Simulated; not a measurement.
An ideal cubic perovskite cell is held by its symmetry; such compounds can tilt or shift off centre at room temperature. The starting structures come from a database of crystals and need not be the phases stable at ambient conditions.

 Where the default PAW files enter, the runs use the earlier of the program's two default sets.

```yaml
crystal:
  lattice:
    - [4.20893, 0.00000, 0.00000]
    - [0.00000, 4.20893, 0.00000]
    - [0.00000, 0.00000, 4.20893]
  atoms:
    - { symbol: Zr, position: [0.00000, 0.00000, 0.00000] }
    - { symbol: Pb, position: [0.50000, 0.50000, 0.50000] }
    - { symbol: O, position: [0.50000, 0.00000, 0.00000] }
    - { symbol: O, position: [0.00000, 0.50000, 0.00000] }
    - { symbol: O, position: [0.00000, 0.00000, 0.50000] }
```

Space group of this cell: Pm-3m, cubic perovskite. The cell is taken as given; by r2SCAN its mean pressure is -5.6 GPa.

Computed with r2SCAN (plane waves, PAW).

The current runs along the normal of the first two printed vectors; no spin-orbit coupling. Scaled by the factor s: the length along the current (ions clamped). Meshes 8×8×8 and 8×8 across the current in all rows.

```tsv
s	mean pressure (GPa)	slowest mid-gap decay constant κ (1/Å)
0.97	-0.6	?
1.00	-5.6	0.213
1.03	-9.4	0.226
```

Q: Take the slope of the slowest mid-gap decay constant κ against ln s from the two given rows, extrapolate to s = 0.97, and say what the run there gives.

A: Slope = (0.226 − 0.213) / ln 1.03 = 0.440 1/Å. The line gives 0.213 + (0.440) × ln 0.97 = 0.200 1/Å. The run gives 0.199 1/Å, which agrees with the line to within the rounding of the given values.
